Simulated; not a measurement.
## The clean (110) surface of bcc Nb, 3x3 cell

These are PBE (plane waves to 420 eV, PAW) values and carry that method's errors.

Slab: 36 atoms, 6.8 Å thick at the start (thin: gaps and levels are the slab's own); k 4x4x1, smearing 0.1 eV, dipole-corrected; 18 atoms held, the rest relaxed; symmetry of the start imposed; no spin, no spin-orbit, no U.

```yaml
work_function_of_the_top_face: 4.48 eV
cost: around 13 core-minutes (rough)
```
